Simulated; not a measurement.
Consider interstitial H in silicon strained by +1.5 % along x and y, z held, charge state +1. These are PBE, PAW (plane waves to 420 eV) values and carry that method's errors.

Settings: 64 host sites, the strained lattice (strain from the relaxed PBE one, atoms relaxed), a 2×2×2 k-point mesh shifted by half a step, smearing 0.01 eV, spin-restricted, no image-charge correction. No zero-point or tunnelling terms. The charge state is imposed; whether it is stable for some Fermi level was not computed. Sites that were not tried may lie lower.

Barriers: single points on a 3×3×3 k-point mesh shifted by half a step at the bands' geometries.

The step: several atoms move together, H the farthest. Atoms about the jump, Cartesian Å from the middle of the jump, before and after:

```csv
atom,x0,y0,z0,x1,y1,z1
H1,0.74,0.00,0.65,-0.74,0.00,-0.65
Si2,-0.24,0.92,-0.24,0.24,0.92,0.24
Si3,-1.45,-0.73,-1.43,-1.63,-0.94,-1.61
Si4,1.63,-0.94,1.61,1.45,-0.73,1.43
Si5,0.01,-2.09,-2.74,0.03,-2.15,-2.79
Si6,-0.03,-2.15,2.79,-0.01,-2.09,2.74
Si7,2.84,-2.16,-0.02,2.79,-2.09,-0.01
Si8,-2.79,-2.09,0.01,-2.84,-2.16,0.02
```

**Question.** Give the saddle-point geometry and the barrier.

**Answer.** 
| atom | x | y | z |
|---|---|---|---|
| H1 | 0.00 | -0.72 | 0.00 |
| Si2 | 0.00 | 0.86 | 0.00 |
| Si3 | -1.43 | -0.72 | -1.42 |
| Si4 | 1.44 | -0.72 | 1.41 |
| Si5 | 0.01 | -2.09 | -2.75 |
| Si6 | -0.01 | -2.08 | 2.75 |
| Si7 | 2.79 | -2.09 | -0.01 |
| Si8 | -2.79 | -2.09 | 0.01 |
It lies 0.51 eV above the start and 0.51 eV above the end. The saddle point's order was not checked, and it lies on a symmetry element of the cell, where a band can be held.
